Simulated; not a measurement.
**A computed series for hypothetical rock salt CrGe: thickness series**

The reference is CrGe in the rock salt structure (space group Fm-3m, No. 225; a = 5.0154 Å; ferromagnetic; a hypothetical phase, not in the database extracts checked). Axes: x, y, z lie along the cube axes.

Free-standing slabs (2 atom(s) a layer) normal to the z axis with 15 Å of vacuum; in-plane cell held at bulk. The relaxed slabs keep their starting symmetry: with an odd number of layers, a mirror plane holds the middle layer flat, while with an even number no layer is held flat and Ge and Cr can shift apart along z throughout. Odd and even slabs therefore form separate trends, and an odd slab might lower its energy by breaking the mirror plane.

All numbers come from PBE, scalar-relativistic without spin-orbit coupling.

Notes on the quantities. excess energy per area of both faces: slab less bulk energy over the cell's area: twice a surface energy only where the inside stays bulk-like, which the buckled even slabs don't; uncertain by up to 0.2 J/m²; layer's space group: with vacuum.

| change | excess energy per area of both faces | layer's space group | largest site moment | thickness between the outermost nuclei |
|---|---|---|---|---|
| base | – | – | 2.18 μB | – |
| 1 layer | – | P4/mmm (No. 123) | 2.54 μB | – |
| 2 layers | 1.32 J/m² | P4/nmm (No. 129) | 2.39 μB | 2.98 Å |
| 3 layers | 1.5 J/m² | P4/mmm (No. 123) | 2.33 μB | 5.35 Å |
| 4 layers | 1.2 J/m² | P4/nmm (No. 129) | 2.45 μB | 8.07 Å |
| 5 layers | [?] | P4/mmm (No. 123) | [?] | 10.44 Å |
| 6 layers | 1.1 J/m² | P4/nmm (No. 129) | 2.56 μB | 13.20 Å |
| 7 layers | 1.3 J/m² | P4/mmm (No. 123) | 2.29 μB | 15.49 Å |

Task: Fill in the withheld entries from the trend.

Result: 
- 5 layers, excess energy per area of both faces: 1.4 J/m²
- 5 layers, largest site moment: 2.30 μB

The magnetic state is the one reached from the starting moments; the real material's order can differ, and small cells can't hold many antiferromagnetic ones. Slab and bulk use different k-meshes, which limits the precision of the excess energy. No phonon test of stability was made.
